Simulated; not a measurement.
## The dispersion tail between sheets: SnS2 on SnS2

Two rigid sheets, SnS2 (1T) above SnS2 (1T) (upper sheet straight over the lower one, metal over metal), each with the shape of the free sheet, in a cell of 11.63 Å² and 31 Å height. The binding is the energy over the separate sheets in the same cell, negative where they attract. The registry is imposed and needn't be the lowest. All values below come from PBE with D3(BJ) dispersion (plane waves to 420 eV, PAW). All rows share a 12×12×1 k mesh and Fermi-Dirac smearing of 0.05 eV (energies taken to zero smearing), without spin polarisation or spin-orbit coupling. D is the distance between the sheets' middle planes. A pairwise dispersion term between thin sheets far apart falls as D⁻⁴, and each sheet also meets the other's periodic image at 31 Å - D, so the binding should be a line through zero in x = 10⁴·[D⁻⁴ + (31 - D)⁻⁴]. The D3 term is pairwise, without screening or many-body terms, which change the tail of real sheets.

```
x (Å⁻⁴)  binding (meV/Å²)  D (Å)
-------  ----------------  -----
3.244                   ?   7.47
2.514               -5.69   7.97
1.982               -4.12   8.47
1.587               -3.05   8.97
1.063               -1.81   9.97
0.753               -1.18  10.97
```

Problem. Fit binding against x with a straight line, and predict the withheld value at x = 3.244.

Solution. With u = x - 1.6, the rows have u = 0.9140, 0.3820, -0.0130, -0.5370, -0.8470. Means: u -0.020200, binding -3.170. About the means, the sum of products is -5.0836 and the sum of squares of u is 1.9852; the slope is their ratio. Least squares gives binding = -3.222 - 2.5607·u. Residuals (row less fit): -0.128, 0.080, 0.139, 0.037, -0.127; standard error 0.141 (degrees of freedom: 3). The line's value at x = 0 is 0.88 meV/Å², where the pure form has zero; the sheets' thickness and shorter-ranged terms bend the rows away from it. At the withheld row, u = 1.6440, so binding = -3.222 - 2.5607 × 1.6440 = -7.432 meV/Å². The calculation gives -8.01 meV/Å², 0.578 meV/Å² below the prediction (8.5 % of the range of binding in the table). The row lies outside the fitted rows, so this is an extrapolation.

Closer gaps and one wider gap were run too and aren't shown. The withheld row is the closest shown. Only series that bind by over 0.15 meV/Å² in every row, and that the line meets within 4 % of their range, are tabulated.

Each row is one calculation, so residuals can be the form's limits or numerical noise.
